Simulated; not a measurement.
**Smallest direct gap on the k points sampled of cubic perovskite LaAlO3 (cubic high-temperature phase) at several levels of theory**

No measured value is used here.

```json
[
 {"level (code)": "LDA+SOC", "value (eV)": "3.48"},
 {"level (code)": "PBE+SOC", "value (eV)": "3.58"},
 {"level (code)": "r²SCAN+SOC", "value (eV)": "4.07"},
 {"level (code)": "B3LYP (VWN-RPA form)", "value (eV)": "5.51"},
 {"level (code)": "dielectric-dependent PBE hybrid", "value (eV)": "5.36"},
 {"level (code)": "PBE0+SOC", "value (eV)": "5.69"},
 {"level (code)": "Hartree–Fock", "value (eV)": "13.22"}
]
```

At these levels the smallest gap is indirect and lower: LDA+SOC 3.40, PBE+SOC 3.49, r²SCAN+SOC 3.97, B3LYP (VWN-RPA form) 5.34, dielectric-dependent PBE hybrid 5.19, PBE0+SOC 5.55, Hartree–Fock 13.02 eV. Computed values are for a static lattice. Levels without +SOC have no spin–orbit coupling; where heavier elements are present it shifts gaps, mostly down, and can invert bands.  Values are at the measured cell. Cutoffs and k meshes differ between the levels. The program's density-functional and Hartree–Fock values are scalar-relativistic unless marked +SOC, with PAW data made under PBE.

The program is an electronic-structure code.
